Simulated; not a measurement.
Take AlSb in the zinc blende structure (space group F-43m, No. 216; a = 6.157 Å) as the base.

Now apply this change: a hydrostatic pressure of 0.3 GPa.

Levels (PAW): PBEsol (420 eV, no SOC); r2SCAN (500 eV, scalar-relativistic without spin-orbit coupling).

The geometry is relaxed with PBEsol.

| Quantity | Value |
|---|---|
| PBEsol electron mass | 2.8 mₑ along k, 0.22 mₑ across (off the special points) |
| PBEsol width of the top valence band | 2.75 eV |
| PBEsol pressure | 0.30 GPa |
| PBEsol band gap | 1.13 eV |

With r2SCAN at the same geometry, the electron mass becomes 1.1 mₑ along k, 0.21 mₑ across (off the special points) (PBEsol: 2.8 mₑ along k, 0.22 mₑ across (off the special points)); the width of the top valence band rises by 0.07 eV to 2.82 eV; the pressure grows by 0.58 GPa to 0.88 GPa; the band gap rises by 0.36 eV, from 1.13 eV to 1.49 eV.

Single points use the geometry relaxed with PBEsol. Their cutoffs differ, which shifts pressures a little. With Sb present, leaving out spin-orbit coupling can change the band edges. Load acts through the strain it causes; cell and atoms are relaxed under it. Effective masses come from finite differences of ±0.01 Å⁻¹ about the lowest sampled k-point, not a refined band minimum. The mass along k is therefore rough, and its change between the functionals may come from the sampling. Along k means along the line from Γ to the band edge. No phonon test of stability was made.
